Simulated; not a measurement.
Base system: GaP in the zinc blende structure (space group F-43m, No. 216).

```
GaP
1.0
    0.00000     2.75302     2.75302
    2.75302     0.00000     2.75302
    2.75302     2.75302     0.00000
P Ga
1 1
Direct
  0.75000   0.75000   0.75000
  0.00000   0.00000   0.00000
```

Cartesian axes are those of the cell as printed.

Level of theory: DFT with PBE, PAW potentials and a 420 eV plane-wave cutoff, spin-orbit coupling left out.

For the base:

- Valence-band top at Γ: 0.00, 0.00, 0.00 eV

The change: a free-standing slab of 3 layers (6 atoms, 2 a layer) is cut normal to [110], with 15 Å of vacuum and the in-plane cell held at bulk.

Q: Predict the new valence-band top at Γ.

A: The valence-band top at Γ (three highest levels, from the VBM) becomes 0.00, -0.69, -0.76 eV (base: 0.00, 0.00, 0.00 eV).

Q: What happens to the gap character?

A: The gap character amounts to indirect, Γ → X.

Q: How does this affect the excess energy per area of both faces?

A: The excess energy per area of both faces (slab less bulk energy over the cell's area: twice a surface energy) is 1.60 J/m².

Q: How does this affect the change of the spacing d12 from its bulk value of 1.947 Å?

A: The change of the spacing d12 from its bulk value of 1.947 Å is -3.4 %.

Slab and bulk use different k-meshes, which limits the precision of the excess energy. No phonon test of stability was made. The real GaP has an indirect gap at ambient pressure; PBE orders its close-lying valleys differently. Labels are those of the standard path for the cell's own space group.
